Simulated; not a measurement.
**BaTe (Pm-3m, No. 221, 2 atoms in the cell; start mp-2600; a measured phase of this formula has another space group)**

Level of theory: PBEsol (PAW).

Numerical settings: plane-wave cutoff 520 eV, 8×8×8 k mesh, Fermi–Dirac smearing 0.01 eV, scalar-relativistic PAW data made under PBE.

Cell (relaxed with PBEsol):

```
CELL_PARAMETERS angstrom
      4.16123     0.00000     0.00000
      0.00000     4.16123     0.00000
      0.00000     0.00000     4.16123
ATOMIC_POSITIONS crystal
  Ba 0.00000 0.00000 0.00000
  Te 0.50000 0.50000 0.50000
```

```
Property                                       Value
-------------------------------------------  -------
band gap                                     0.64 eV
smallest direct gap on the k points sampled  0.93 eV
direct gap at Γ                              0.98 eV
```

Spin–orbit coupling is not included; with these elements it can move the gap by several tenths of an eV or more.

Computed values are for the static lattice.

A start named mp-… is a Materials Project structure, which need not be a measured phase.

The program is a code for electronic structure.
